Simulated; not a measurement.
Start of a relaxation of (Au,Pt) alloy cell Au7Pt (face-centred cubic start), prepared with a machine-learned potential:

```yaml
crystal:
  lattice:
    - [4.14270, 4.14227, 4.14227]
    - [4.14270, -4.14269, 4.14269]
    - [4.14270, -4.14227, -4.14227]
  atoms:
    - { symbol: Au, position: [0.00213, 0.75420, 0.75213] }
    - { symbol: Pt, position: [0.24759, 0.00000, 0.75241] }
    - { symbol: Au, position: [0.00222, 0.49566, 0.50212] }
    - { symbol: Au, position: [0.50211, 0.24577, 0.75212] }
    - { symbol: Au, position: [0.24788, 0.75423, 0.49789] }
    - { symbol: Au, position: [0.75212, 0.49566, 0.75222] }
    - { symbol: Au, position: [0.00211, 0.24577, 0.25212] }
    - { symbol: Au, position: [0.49779, 0.00000, 0.50221] }
    - { symbol: Au, position: [0.24778, 0.50435, 0.24788] }
    - { symbol: Au, position: [0.75633, 0.24580, 0.50633] }
    - { symbol: Au, position: [0.49367, 0.75420, 0.24367] }
    - { symbol: Pt, position: [0.00241, 0.00000, 0.99759] }
    - { symbol: Au, position: [0.24787, 0.24580, 0.99787] }
    - { symbol: Au, position: [0.75221, 0.00000, 0.24779] }
    - { symbol: Au, position: [0.49788, 0.50435, 0.99778] }
    - { symbol: Au, position: [0.74789, 0.75423, 0.99789] }
```

All values below come from PBE (plane waves to 420 eV, PAW). Spin–orbit coupling is left out. Its k-point mesh 6×6×6, Fermi–Dirac width 0.05 eV.

Held fixed: nothing of the cell; free forces relaxed under 0.03 eV/Å.

Task: What does it relax into, and how much energy is released?

Result: The energy falls by 0.029 eV, and the end has space group Fmmm, which the start had and the run cannot lower.

```yaml
crystal:
  lattice:
    - [4.08171, 4.15533, 4.15533]
    - [4.08171, -4.15687, 4.15687]
    - [4.08171, -4.15533, -4.15533]
  atoms:
    - { symbol: Au, position: [0.00133, 0.75274, 0.75133] }
    - { symbol: Pt, position: [0.24878, 0.00000, 0.75122] }
    - { symbol: Au, position: [0.00106, 0.49800, 0.50094] }
    - { symbol: Au, position: [0.50131, 0.24738, 0.75131] }
    - { symbol: Au, position: [0.24869, 0.75262, 0.49869] }
    - { symbol: Au, position: [0.75094, 0.49800, 0.75106] }
    - { symbol: Au, position: [0.00131, 0.24738, 0.25131] }
    - { symbol: Au, position: [0.49890, 0.00000, 0.50110] }
    - { symbol: Au, position: [0.24894, 0.50200, 0.24906] }
    - { symbol: Au, position: [0.75407, 0.24726, 0.50407] }
    - { symbol: Au, position: [0.49593, 0.75274, 0.24593] }
    - { symbol: Pt, position: [0.00122, 0.00000, 0.99878] }
    - { symbol: Au, position: [0.24867, 0.24726, 0.99867] }
    - { symbol: Au, position: [0.75110, 0.00000, 0.24890] }
    - { symbol: Au, position: [0.49906, 0.50200, 0.99894] }
    - { symbol: Au, position: [0.74869, 0.75262, 0.99869] }
```
